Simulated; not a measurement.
The reference is MgO in the rock salt structure (space group Fm-3m, No. 225; a = 4.2537 Å). Axes: x, y, z lie along the cube axes.

Computed with Kohn–Sham DFT with the PBE functional, run with PAW and 420 eV plane waves, no spin-orbit coupling.

For the base:

The electron mass is 0.34 mₑ (at Γ). The valence-band top at Γ is 0.00, 0.00, 0.00 eV and the pressure comes out as 0.01 GPa.

One thing is altered: uniaxial strain ε_zz = −1.00 %, all other strain components held at zero; the atoms relax in the strained cell.

Task: What does the calculation give for the electron mass after the change?

Result: The electron mass stays 0.34 mₑ (at Γ).

Task: What happens to the valence-band top at Γ?

Result: The valence-band top at Γ (three highest levels, from the VBM) goes from 0.00, 0.00, 0.00 eV to 0.00, 0.00, -0.02 eV.

Task: What does the calculation give for the energy relative to the base after the change?

Result: The energy goes up by 0.9 meV/atom.

Task: Estimate the effect on the pressure.

Result: The pressure (mean of the normal stresses, compression positive) goes up by 1.56 GPa to 1.57 GPa.

The levels and masses belong to the bands next to the band gap. Masses are band curvatures over ±0.01 Å⁻¹ around the edge. No phonon test of stability was made.
